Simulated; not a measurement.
# AlAs: alloy series

Start from AlAs in the zinc blende structure (space group F-43m, No. 216).

```
CELL_PARAMETERS angstrom
      0.00000     2.83898     2.83898
      2.83898     0.00000     2.83898
      2.83898     2.83898     0.00000
ATOMIC_POSITIONS crystal
  As 0.75000 0.75000 0.75000
  Al 0.00000 0.00000 0.00000
```

The other end (x = 1) is InAs in the zinc blende structure (space group F-43m, No. 216): 28.50 Å³/atom, gap 0.08 eV.

In replaces a fraction x of Al; each row is one arrangement (x, atoms in the cell, starting space group or random), fully relaxed.

Level of theory: r2SCAN, PAW, 500 eV (no spin-orbit coupling).

Notes on the quantities. mixing energy: to 0.01 eV only: unlike meshes or grids; bowing parameter b of this ordering: Eg = [1−x] Eg[0] + x Eg[1] − b x [1−x].

| variant | mixing energy | bowing parameter b of this ordering | density |
|---|---|---|---|
| base | – | – | 3.70 g/cm³ |
| x(In) = 0.333, 6 atoms, Imm2 | +0.01 eV/atom | -1.7 eV | 4.44 g/cm³ |
| x(In) = 0.5, 8 atoms, Cm | +0.01 eV/atom | -1.0 eV | 4.75 g/cm³ |
| x(In) = 0.75, 8 atoms, Pmm2 | +0.01 eV/atom | -0.4 eV | 5.17 g/cm³ |
| x(In) = 0.75, 8 atoms, I-42m | 0.00 eV/atom | -0.8 eV | 5.18 g/cm³ |

Each cell is one ordered arrangement of few atoms, which overstates ordering effects compared with a random alloy. Stability against distortions was not tested. A zero or small gap of InAs can be the functional's error rather than a property of the material.
